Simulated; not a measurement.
Contacts to Mg2Si (110, MgSi face)

Plane-wave PAW runs of the program at PBE, 420 eV, without spin–orbit coupling and spin-polarised for magnetic metals alone: periodic stacks cut from bulk faces, the metal strained to the host, one local minimum each, barriers from the potential line-up.

| metal face | host face | atoms; faces of host | metal; metal's strain (%) |
|---|---|---|
| (1) HfN-rs (110) | Mg2Si (110) | 42; MgSi/MgSi | HfN/HfN; -1.1 |
| (2) NbN-rs (110) | Mg2Si (110) | 42; MgSi/MgSi | NNb/NNb; +1.8 |
| (3) ZrN-rs (110) | Mg2Si (110) | 42; MgSi/MgSi | NZr/NZr; -2.1 |
| (4) Pb (110) | Mg2Si (110) | 54; MgSi/MgSi | Pb/Pb; +3.1 |

Question: Estimate the barriers, and say how widely the hole barrier spreads over these metals and faces.

Answer: 
| metal face | host face | atoms; faces of host | metal; metal's strain (%) | hole barrier (eV) | electron barrier (eV) |
|---|---|---|---|---|
| (1) HfN-rs (110) | Mg2Si (110) | 42; MgSi/MgSi | HfN/HfN; -1.1 | 0.14 | 0.08 |
| (2) NbN-rs (110) | Mg2Si (110) | 42; MgSi/MgSi | NNb/NNb; +1.8 | 0.18 | 0.04 |
| (3) ZrN-rs (110) | Mg2Si (110) | 42; MgSi/MgSi | NZr/NZr; -2.1 | 0.14 | 0.08 |
| (4) Pb (110) | Mg2Si (110) | 54; MgSi/MgSi | Pb/Pb; +3.1 | 0.13 | 0.09 |

The hole barrier spans 0.05 eV, from 0.13 to 0.18 eV.
